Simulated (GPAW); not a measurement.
GPAW run on CaI₂ (P-3m1, 3 atoms in the cell): relaxation of cell and atoms.

Method: PBEsol, GPAW PAW datasets PBEsol (made by gpaw-setup) (plane waves; GPAW).

```yaml
crystal:
  lattice:
    - [4.52897, 0.00000, 0.00000]
    - [-2.26449, 3.92220, 0.00000]
    - [0.00000, 0.00000, 7.20983]
  atoms:
    - { symbol: Ca, position: [0.00000, 0.00000, 0.00000] }
    - { symbol: I, position: [0.33333, 0.66667, 0.24430] }
    - { symbol: I, position: [0.66667, 0.33333, 0.75570] }
```

Reference input (self-consistent single point, DFT PBEsol, plane waves, GPAW PAW datasets PBEsol (made by gpaw-setup)): mode = pw; ecut = 600 eV; xc = PBEsol; kpts = 5 5 3; mesh shift (steps) = 0 0 0; occupations.name = fixed-uniform; nbands = -8; convergence.density = 1e-05 e/electron; convergence.bands = -6; symmetry.symmorphic = false; symmetry.tolerance = 0.0005; maxiter = 100. This run's input differs from it in these lines:

```diff
@@ -1,2 +1,4 @@
 from ase import Atoms
+from ase.filters import FrechetCellFilter
+from ase.optimize import BFGS
 from ase.units import GPa
@@ -16,3 +18,3 @@
             kpts=(5, 5, 3),
-            occupations={'name': 'fixed-uniform'},
+            occupations={'name': 'fermi-dirac', 'width': 0.0},
             nbands=-8,
@@ -23,2 +25,10 @@
 atoms.calc = calc
+
+target = FrechetCellFilter(atoms)
+
+opt = BFGS(target, logfile='-')
+converged = opt.run(fmax=0.03, steps=40)
+print('Relaxation converged:', converged)
+print('Cell:', atoms.cell.cellpar().round(4))
+print(atoms.get_scaled_positions().round(5))
```

Output, abridged:

```
     iter     time        total  log10-change:
                         energy   eigst   dens
iter:   1 --:--:--   -10.406130   +0.86
iter:   2 --:--:--   -10.531392   +0.16  -1.36
iter:   3 --:--:--   -10.535774   -0.39  -1.39
iter:   4 --:--:--   -10.569451   -0.73  -1.49
iter:   5 --:--:--   -10.564509   -1.33  -1.84
iter:   6 --:--:--   -10.557630c  -1.32  -2.04
iter:   7 --:--:--   -10.555954c  -1.87  -2.37
iter:   8 --:--:--   -10.555612c  -2.48  -2.60
iter:   9 --:--:--   -10.555535c  -2.90  -2.87
iter:  10 --:--:--   -10.555508c  -3.52  -3.05
   [... 2 lines left out ...]
iter:  13 --:--:--   -10.555496c  -5.77  -4.19
iter:  14 --:--:--   -10.555495c  -6.47  -4.23
iter:  15 --:--:--   -10.555495c  -6.82  -4.36
iter:  16 --:--:--   -10.555495c  -7.33  -4.41
iter:  17 --:--:--   -10.555495c  -7.77c -4.74
iter:  18 --:--:--   -10.555495c  -8.29c -4.82
iter:  19 --:--:--   -10.555495c  -8.27c -4.88
iter:  20 --:--:--   -10.555495c  -8.97c -5.10c
Converged after 20 iterations.

Dipole moment: (-0.000000, -0.000000, -0.000000) |e|*Ang

Energy contributions relative to reference atoms: (reference = -405407.553146)

Kinetic:        +12.233885
Potential:      -11.066595
External:        +0.000000
XC:             -11.136455
Entropy (-ST):   +0.000000
Local:           -0.586330
SIC:             +0.000000
--------------------------
Free energy:    -10.555495
Extrapolated:   -10.555495

Showing only first 2 kpts
 Kpt  Band  Eigenvalues  Occupancy
  0    10      1.12799    2.00000
  0    11      1.30021    2.00000
  0    12      5.36074    0.00000
  0    13      5.73110    0.00000

  1    10      1.06248    2.00000
  1    11      1.06248    2.00000
  1    12      5.58302    0.00000
  1    13      5.70416    0.00000

Fermi level: 3.12566

Gap: 3.651 eV
Transition (v -> c):
   [... lines left out ...]
Direct gap: 4.061 eV
Atomic positions and initial magnetic moments
Free energy:    -10.558060
Fermi level: 3.14946
Gap: 3.650 eV
Direct gap: 4.072 eV
Atomic positions and initial magnetic moments
Free energy:    -10.567715
Fermi level: 3.34973
Gap: 3.640 eV
   [... lines left out ...]
  0 Ca    0.00000    0.00000    0.00000
  1 I     0.00000   -0.00000   -0.00589
  2 I     0.00000    0.00000    0.00589

BFGS:    7 --:--:--      -10.570039        0.028894
Relaxation converged: True
Cell: [  4.4428   4.4428   7.1861  90.      90.     120.    ]
[[0.      0.      0.     ]
 [0.33333 0.66667 0.2458 ]
 [0.66667 0.33333 0.7542 ]]
Energy (eV): -10.570039
Stress (GPa, Voigt): [ 0.0404  0.0404  0.1131 -0.      0.      0.    ]
```

The run converged. GPAW prints stress with tension positive. 

Summary of the result:
- Free energy E − TS (from the program's reference atoms) = -10.5700 eV
- Top of the valence band (on the code's own zero) = 1.59 eV
- Gap on the k-point mesh = 3.63 eV
- Pressure = -0.06 GPa
- Largest force (vector length) = 0.006 eV/Å
- Final cell = a = 4.4428 Å, b = 4.4428 Å, c = 7.1861 Å, α = 90.00°, β = 90.00°, γ = 120.00°
- Final volume per atom = 40.95 Å³
- Relaxation steps = 7

The starting cell comes from a database of computed structures (which also holds hypothetical and non-ambient phases and stackings), without a prior relaxation at this level. Spin-orbit coupling is off. The relaxation keeps the symmetry of its start, so its end need not be a minimum.

Cost on one core of a shared machine: roughly 2 min.
